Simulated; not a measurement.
A computed series for MgB2: point defects

Consider a 12-atom supercell of MgB2 (space group P6/mmm, No. 191; a = 3.0743 Å, c = 3.5275 Å) at its relaxed geometry.

One neutral defect a cell, atoms relaxed at fixed cell.

Calculations: PBE, PAW, 420 eV (no SOC).

```json
[
 {"case": "perfect supercell", "largest displacement of a host atom from its site in the perfect cell": "–", "pressure": "0.0 GPa"},
 {"case": "B interstitial (started 1.57 Å from the nearest host atom)", "largest displacement of a host atom from its site in the perfect cell": "0.82 Å", "pressure": "6.3 GPa"},
 {"case": "H interstitial (started 1.76 Å from the nearest host atom)", "largest displacement of a host atom from its site in the perfect cell": "0.13 Å", "pressure": "4.6 GPa"},
 {"case": "Li interstitial (started 1.57 Å from the nearest host atom), symmetric start", "largest displacement of a host atom from its site in the perfect cell": "0.36 Å", "pressure": "13.1 GPa"},
 {"case": "B interstitial (started 1.76 Å from the nearest host atom), symmetric start", "largest displacement of a host atom from its site in the perfect cell": "0.01 Å", "pressure": "12.6 GPa"},
 {"case": "Be on a B site", "largest displacement of a host atom from its site in the perfect cell": "0.11 Å", "pressure": "7.1 GPa"}
]
```

In so small a cell the defect repeats every few ångströms: this is an ordered compound, not a dilute defect. Defects with a symmetric start kept the site's symmetry and may sit on a saddle; the others started slightly shaken. The final runs are not spin-polarised.
